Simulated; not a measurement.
A structure of Cd(S,Se) alloy cell Cd8SSe7 (wurtzite start) off equilibrium:

```yaml
crystal:
  lattice:
    - [8.73630, 0.00000, 0.00000]
    - [0.00000, 7.56586, -0.00003]
    - [0.00000, -0.00003, 7.13890]
  atoms:
    - { symbol: Cd, position: [0.00970, 0.32698, 0.99656] }
    - { symbol: Cd, position: [0.49030, 0.32698, 0.99656] }
    - { symbol: Cd, position: [0.25000, 0.84631, 0.99647] }
    - { symbol: Cd, position: [0.75000, 0.83305, 0.00022] }
    - { symbol: Cd, position: [0.25000, 0.16665, 0.51591] }
    - { symbol: Cd, position: [0.75000, 0.16763, 0.50118] }
    - { symbol: Cd, position: [0.49925, 0.66617, 0.50115] }
    - { symbol: Cd, position: [0.00075, 0.66617, 0.50115] }
    - { symbol: Se, position: [0.00171, 0.33226, 0.37366] }
    - { symbol: Se, position: [0.49829, 0.33226, 0.37366] }
    - { symbol: Se, position: [0.25000, 0.83568, 0.37363] }
    - { symbol: Se, position: [0.75000, 0.83315, 0.37512] }
    - { symbol: S, position: [0.25000, 0.16664, 0.87482] }
    - { symbol: Se, position: [0.75000, 0.16837, 0.87600] }
    - { symbol: Se, position: [0.49823, 0.66585, 0.87596] }
    - { symbol: Se, position: [0.00177, 0.66585, 0.87596] }
```

Level of theory: PBE (plane waves to 420 eV, PAW). No spin–orbit coupling. Its k-point mesh 3×4×4, Fermi–Dirac width 0.01 eV.

### Question
What forces act on the atoms (eV/Å, in the order given), and what is the pressure?

### Answer
```
atom      Fx      Fy      Fz
----  ------  ------  ------
Cd1   -0.093   0.078   0.017
Cd2    0.093   0.078   0.017
Cd3    0.000  -0.127  -0.003
Cd4    0.000  -0.029  -0.039
Cd5    0.000  -0.006  -0.196
Cd6    0.000  -0.011  -0.079
Cd7    0.002   0.008  -0.070
Cd8   -0.002   0.008  -0.070
Se9    0.064  -0.042   0.061
Se10  -0.064  -0.042   0.061
Se11   0.000   0.081   0.054
Se12   0.000   0.002   0.041
S13    0.000   0.003   0.060
Se14   0.000   0.005   0.051
Se15  -0.067  -0.003   0.047
Se16   0.067  -0.003   0.047
```

Pressure: -0.35 GPa.
